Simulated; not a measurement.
**Point defects in hypothetical Fmmm Ga**

Start from a 12-atom supercell of Ga (space group Fmmm, No. 69; a hypothetical phase, not in the database extracts checked) at its relaxed geometry.

```xyz
12
Lattice="-2.7874 2.5158 5.1837 2.7874 -2.5158 5.1837 2.7874 5.0316 0.0000" Properties=species:S:1:pos:R:3 pbc="T T T"
Ga     1.3937     2.5158     9.0311
Ga     2.7874     5.0316     9.0311
Ga     2.7874     2.5158     3.8474
Ga     1.3937     0.0000     3.8474
Ga     1.3937     5.0316     3.8474
Ga     0.0000     2.5158     3.8474
Ga     1.3937     2.5158     1.3363
Ga     2.7874     5.0316     1.3363
Ga     2.7874     2.5158     6.5200
Ga     1.3937     0.0000     6.5200
Ga     1.3937     5.0316     6.5200
Ga     0.0000     2.5158     6.5200
```

One neutral defect a cell, atoms relaxed at fixed cell.

Computed with PBE-D3(BJ) (PAW, without spin-orbit coupling).

| variant | largest displacement of a host atom from its site in the perfect cell | pressure |
|---|---|---|
| perfect supercell | – | 0.0 GPa |
| Li interstitial (started 1.96 Å from the nearest host atom) | 1.94 Å | 4.1 GPa |
| Tl on a Ga site | 0.81 Å | 3.8 GPa |
| H interstitial (started 1.96 Å from the nearest host atom) | 0.33 Å | 1.6 GPa |
| Ga interstitial (started 1.91 Å from the nearest host atom) | 1.16 Å | 6.5 GPa |
| Al on a Ga site, symmetric start | 0.28 Å | -0.4 GPa |

In so small a cell the defect repeats every few ångströms: this is an ordered compound, not a dilute defect. Defects with a symmetric start kept the site's symmetry and may sit on a saddle; the others started slightly shaken. The base started in Cmce and relaxed to Fmmm at this level. The perfect cell was not shaken, so its stability is untested: the large displacements (Li, Ga, Tl) mean that the host rearranged, and may owe as much to an unstable host as to the defect. All final runs are without spin polarisation.
